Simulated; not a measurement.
# SrO under a change: biaxial strain +1.67 %, plane normal [111], relaxed out of plane

Base system: SrO in the rock salt structure (space group Fm-3m, No. 225; a = 5.122 Å). Axes: x, y, z lie along the cube axes.

It is then changed as follows: tensile biaxial strain of 1.67 % in the plane normal to [111], as in epitaxy on a mismatched substrate; the out-of-plane cell vector and the atoms relax.

The values are results of PBEsol (plane waves to 420 eV, PAW, scalar-relativistic without spin-orbit coupling), not measurements. Γ-centred 11×11×11 mesh, Fermi–Dirac width 0.05 eV.

* **Volume per atom**: 17.17 Å³ (base 16.80 Å³)
* **Space group**: R-3m (No. 166) (base Fm-3m (No. 225))
* **Shortest interatomic distance**: 2.580 Å (base 2.561 Å)
* **Energy relative to the base (free energy F)**: +5.2 meV/atom
* **Pressure (mean of the normal stresses, compression positive)**: -1.96 GPa (base 0.00 GPa)
* **Band gap**: 3.17 eV (base 3.20 eV)
* **Gap character**: indirect, Γ → F
* **Smallest direct gap**: 3.27 eV (base 3.26 eV)
* **Electron mass**: 1.2 mₑ along k, 0.39 mₑ across (at F, which the cubic X point becomes) (base 1.2 mₑ along k, 0.39 mₑ across (at X))
* **Hole mass**: 0.49 mₑ out of plane, 1.3 mₑ in plane (at Γ)
* **Valence-band top at Γ (three highest levels, from the VBM)**: 0.00, -0.06, -0.06 eV (base 0.00, 0.00, 0.00 eV)
* **Out-of-plane strain**: -1.16 %
* **Ratio −ε⊥/ε∥**: 0.69
* **Mean in-plane stress (compression positive)**: -2.9 GPa

Final structure (turned so that z lies along the plane normal):

```xyz
2
Lattice="3.6826 0.0000 0.0000 1.8413 3.1892 0.0000 1.8413 -1.0631 2.9233" Properties=species:S:1:pos:R:3 pbc="T T T"
Sr     0.0000     0.0000     0.0000
O      1.8413     1.0631     1.4616
```

Cost of the whole job for the changed cell (relaxation, final SCF and bands): about 25 core-seconds (a rough figure).

Masses are band curvatures over ±0.01 Å⁻¹ around the edge. Along k means along the line from Γ to the band edge. Whether these cells are dynamically stable was not tested. k-point labels follow each cell's own Brillouin zone.

The program is an electronic-structure code.
